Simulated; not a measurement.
What each level gives and costs: CaCl2 (P4_2/mnm, 6 atoms in the cell)

```yaml
crystal:
  lattice:
    - [6.49812, 0.00000, 0.00000]
    - [0.00000, 6.49812, 0.00000]
    - [0.00000, 0.00000, 4.24500]
  atoms:
    - { symbol: Ca, position: [0.50000, 0.50000, 0.50000] }
    - { symbol: Ca, position: [0.00000, 0.00000, 0.00000] }
    - { symbol: Cl, position: [0.69680, 0.69680, 0.00000] }
    - { symbol: Cl, position: [0.30320, 0.30320, 0.00000] }
    - { symbol: Cl, position: [0.80320, 0.19680, 0.50000] }
    - { symbol: Cl, position: [0.19680, 0.80320, 0.50000] }
```

Program: an electronic-structure code, default PAW files made with PBE; each row names its functional.

Base settings: basis.ecutwfc = 420 eV; kpoints.mp_grid.grid = 3 3 4; hamiltonian.xc = pbe0; hamiltonian.pseudopotentials = {kind: paw} (the program's default PAW files); scf.occupations.method = fixed.

Differences are taken from PBE0, a reference of convenience: it is no measurement, and no ranking of the functionals follows.

Core times come from one kind of shared machine and are given to one figure; runs under 30 s give none.

The starting cell comes from a database of computed structures (which also holds hypothetical and non-ambient phases and stackings), without a prior relaxation at this level. Its lattice was rescaled by a random factor within 2.5 % of one. The program's pressure includes its estimate of the finite-basis (Pulay) stress.

| level | gap on the mesh less reference (eV) | pressure less reference (GPa) | core time / reference (rough) |
|---|---|---|---|
| PBEsol | -2.244 | -1.11 | – |
| HSE06 | -0.740 | 0.04 | 0.9 |
| PBE0 | 0.000 | 0.00 | 1 |

Keys are those of the program.
